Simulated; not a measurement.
A structure of (Ru,Mo) alloy cell MoRu (built as hexagonal close-packed, but here distorted to nearly body-centred cubic) off equilibrium:

```xyz
20
Lattice="-0.0129 -4.4580 4.4449 3.0640 4.4216 4.4038 -6.1280 -0.0153 4.4328" Properties=species:S:1:pos:R:3 pbc="T T T"
Ru     1.4967    -1.1105     5.5290
Mo    -1.5306    -1.1158     5.5787
Ru    -3.0447     1.0502     5.5392
Ru    -3.0406     1.0663    10.0644
Mo     0.0787    -3.3141     5.6333
Mo    -0.0163     1.0664     5.4894
Mo    -3.1370    -3.3838     5.5352
Mo    -1.6390    -1.1864     9.8777
Ru    -4.6278    -1.1305     5.4383
Mo     1.5861     3.3348     5.5238
Mo    -3.1240     3.2244     7.6893
Ru    -0.0157    -1.1104     7.8061
Ru    -1.4949     1.1800     7.7528
Mo    -4.5464    -3.2847     7.8064
Ru    -4.6204     1.0777     7.8020
Mo     1.4858     1.0405     7.7109
Ru    -1.5269     1.0774     3.2568
Mo     0.0433     3.3445     7.7627
Ru    -3.0507    -1.1272     7.7105
Ru    -0.0445    -1.2161     3.3081
```

All values below come from PBE (plane waves to 420 eV, PAW). No spin–orbit coupling; the runs are not spin-polarised. Its k-point mesh 6×5×5, Fermi–Dirac width 0.05 eV.

### Question
What forces act on the atoms (eV/Å, in the order given), and what is the pressure?

### Answer
```
atom      Fx      Fy      Fz
----  ------  ------  ------
Ru1   -0.181   0.678  -0.647
Mo2    0.251  -0.325  -0.268
Ru3    0.205  -0.686   0.662
Ru4    0.200  -0.040   1.102
Mo5   -0.040  -0.351  -0.596
Mo6   -0.247   0.272   0.303
Mo7    0.179  -0.080   0.385
Mo8    0.083   0.228   0.620
Ru9   -0.244  -0.002  -1.161
Mo10  -0.122   0.062  -0.332
Mo11  -0.240   0.280   0.101
Ru12  -0.390   0.063   0.505
Ru13  -0.016   0.992   0.217
Mo14   0.279  -0.227  -0.065
Ru15   0.067  -0.378   0.384
Mo16  -0.035   0.165   0.267
Ru17   0.355   0.004  -0.490
Mo18  -0.003  -0.202  -0.290
Ru19  -0.102   0.456  -0.465
Ru20   0.000  -0.911  -0.231
```

Pressure: -0.71 GPa.
